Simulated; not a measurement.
Consider KTaO3 in the cubic perovskite structure (space group Pm-3m, No. 221).

```xyz
5
Lattice="3.9842 0.0000 0.0000 0.0000 3.9842 0.0000 0.0000 0.0000 3.9842" Properties=species:S:1:pos:R:3 pbc="T T T"
K      0.0000     0.0000     0.0000
Ta     1.9921     1.9921     1.9921
O      0.0000     1.9921     1.9921
O      1.9921     1.9921     0.0000
O      1.9921     0.0000     1.9921
```

Cartesian axes are those of the cell as printed.

Calculations: PBEsol (PAW; 420 eV plane waves; scalar-relativistic without spin-orbit coupling), earlier PAW set.

Strains are applied to the cell and atomic positions relax only as far as the strained cell's symmetry allows, which keeps every atom on a centrosymmetric site and rules out polar off-centring of Ta; under biaxial strain the out-of-plane vector relaxes too; under stress the whole cell relaxes.

One change was made to it. Results:

The shortest interatomic distance shrinks by 7.3 pm to 191.9 pm; the energy rises by 28 meV/atom.

Problem. Name the change that was made.
(A) uniaxial strain ε_zz = −3.67 %
(B) uniaxial stress, 1 GPa tension along x
(C) biaxial strain −1.77 %, plane normal [111], relaxed out of plane
(D) uniaxial strain ε_xx = +5.34 %
(E) isotropic strain +2.27 %

Solution. A, uniaxial strain ε_zz = −3.67 %. For comparison, the energy relative to the base in the other runs: uniaxial strain ε_xx = +5.34 % gives +42 meV/atom; isotropic strain +2.27 % gives +34 meV/atom; uniaxial stress, 1 GPa tension along x gives +0.1 meV/atom; biaxial strain −1.77 %, plane normal [111], relaxed out of plane gives +9.2 meV/atom.

Stability under load was not tested beyond the relaxation.
